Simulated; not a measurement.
Response to strain in WSi2

The reference is WSi₂ (space group I4/mmm, No. 139).

```
WSi2
1.0
   -1.61458     1.61458     3.93362
    1.61458    -1.61458     3.93362
    1.61458     1.61458    -3.93362
W Si
1 2
Direct
  0.00000   0.00000   0.00000
  0.33458   0.33458   0.00000
  0.66542   0.66542   0.00000
```

Cartesian axes are those of the cell as printed.

Strains are applied to the cell and any free atomic positions relax.

Calculations: Kohn–Sham DFT with the PBE functional, run with PAW and 420 eV plane waves, without spin-orbit coupling.

Notes on the quantities. energy relative to the base: free energy F; pressure: mean of the normal stresses, compression positive.

| change | volume per atom | energy relative to the base | pressure | space group |
|---|---|---|---|---|
| base | 13.67 Å³ | 0 meV/atom | 0.0 GPa | I4/mmm (No. 139) |
| isotropic strain +0.75 % | 13.98 Å³ | +4.6 meV/atom | -4.7 GPa | I4/mmm (No. 139) |
| uniaxial strain ε_yy = −4.14 % | 13.11 Å³ | +33 meV/atom | 9.9 GPa | Immm (No. 71) |
| uniaxial strain ε_zz = −2.53 % | 13.33 Å³ | +16 meV/atom | 6.7 GPa | I4/mmm (No. 139) |
| tensor shear ε_xz = +4.00 % | 13.65 Å³ | ? | ? | C2/m (No. 12) |

Task: Complete the table.

Result: 
- tensor shear ε_xz = +4.00 %, energy relative to the base: +54 meV/atom
- tensor shear ε_xz = +4.00 %, pressure: 1.5 GPa

Without a gap, meshes like the base's 20×20×20 leave anisotropic stresses uncertain by several tenths of a GPa, and small strain energies with them. No phonon test of stability was made. The final runs are not spin-polarised.
